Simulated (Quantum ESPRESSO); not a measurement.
## Variants of one calculation on Mg₉Si₅ (P1, 28 atoms in the cell)

```
Mg9Si5
1.0
    7.17574     0.00000     0.00000
   -3.52774     6.35755     0.00000
   -3.37259    -1.99779    12.19410
Mg Si
18 10
Direct
  0.06808   0.43111   0.60545
  0.76887   0.54710   0.45403
  0.57691   0.71139   0.61621
  0.23207   0.22525   0.45744
  0.31155   0.94545   0.62335
  0.55464   0.03737   0.46412
  0.07698   0.21719   0.11975
  0.26879   0.55358   0.95330
  0.57956   0.45217   0.09586
  0.80294   0.81270   0.95766
  0.65599   0.85993   0.15585
  0.53881   0.06275   0.94154
  0.83711   0.28442   0.28841
  0.01834   0.74825   0.78531
  0.40679   0.57251   0.30567
  0.45569   0.36727   0.79540
  0.06328   0.61859   0.13355
  0.81530   0.13842   0.78980
  0.08980   0.88385   0.32179
  0.83460   0.94542   0.40052
  0.96440   0.01506   0.61774
  0.19405   0.13417   0.92378
  0.41282   0.21208   0.28914
  0.44350   0.77094   0.79368
  0.35475   0.01151   0.11148
  0.82667   0.42932   0.92954
  0.64646   0.35516   0.62011
  0.20128   0.65709   0.44928
```

Base run A: PBEsol, GBRV 1.5 ultrasoft (PBESOL) pseudopotentials in Quantum ESPRESSO, self-consistent single point.

Its settings: ecutwfc = 40 Ry; ecutrho = 200 Ry; occupations = smearing; smearing = methfessel-paxton; degauss = 0.0099958 Ry; potentials = {Mg: mg_pbesol_v1.4.uspp.F.UPF, Si: si_pbesol_v1.uspp.F.UPF}; K_POINTS = automatic 3 3 2 1 1 1; conv_thr = 1e-10 Ry; mixing_beta = 0.7.

The starting cell comes from a database of computed structures (which also holds hypothetical and non-ambient phases and stackings), without a prior relaxation at this level. Its atoms were displaced at random from the sites of space group no. 1. In the base run, forces exceed 1 eV/Å.

ΔF is the free energy per atom less that of run A. A dash stands where there is no value to compare (another energy zero or no entropy term, no result, no spin, no clean gap, or a mesh too coarse for one). Total energies depend on the potentials, the functional and any Hubbard or dispersion term, so they are compared only between runs that share all of them.

```json
[
 {"run": "A", "change": "base", "ΔF (meV/atom)": "0.00", "pressure (GPa)": "-0.15", "largest force (eV/Å)": "1.770", "k-points": "9"},
 {"run": "B", "change": "pseudopotentials: {Mg: mg_pbesol_v1.4.uspp.F.UPF, Si: si_pbesol_v1.uspp.F.UPF} → {Mg: mg_lda_v1.4.uspp.F.UPF, Si: si_lda_v1.uspp.F.UPF} [LDA (PZ)]", "ΔF (meV/atom)": "–", "pressure (GPa)": "-1.80", "largest force (eV/Å)": "1.661", "k-points": "9"},
 {"run": "C", "change": "K_POINTS: automatic 3 3 2 1 1 1 → automatic 1 1 1 1 1 1", "ΔF (meV/atom)": "77.9", "pressure (GPa)": "0.05", "largest force (eV/Å)": "1.359", "k-points": "1"},
 {"run": "D", "change": "conv_thr: 1e-10 Ry → 0.0073 Ry", "ΔF (meV/atom)": "0.60", "pressure (GPa)": "-0.32", "largest force (eV/Å)": "1.791", "k-points": "9"},
 {"run": "E", "change": "degauss: 0.0099958 Ry → 0.0147 Ry", "ΔF (meV/atom)": "0.17", "pressure (GPa)": "-0.15", "largest force (eV/Å)": "1.773", "k-points": "9"},
 {"run": "F", "change": "nbnd: default → 142", "ΔF (meV/atom)": "0.00", "pressure (GPa)": "-0.15", "largest force (eV/Å)": "1.770", "k-points": "9"},
 {"run": "G", "change": "degauss: 0.0099958 Ry → 0.011025 Ry", "ΔF (meV/atom)": "0.03", "pressure (GPa)": "-0.15", "largest force (eV/Å)": "1.771", "k-points": "9"}
]
```

Run B against A: The pressure goes from -0.15 to -1.80 GPa and the largest force goes from 1.770 to 1.661 eV/Å.

Run C against A: The free energy goes up by 77.9 meV/atom, the pressure goes from -0.15 to 0.05 GPa and the largest force goes from 1.770 to 1.359 eV/Å.
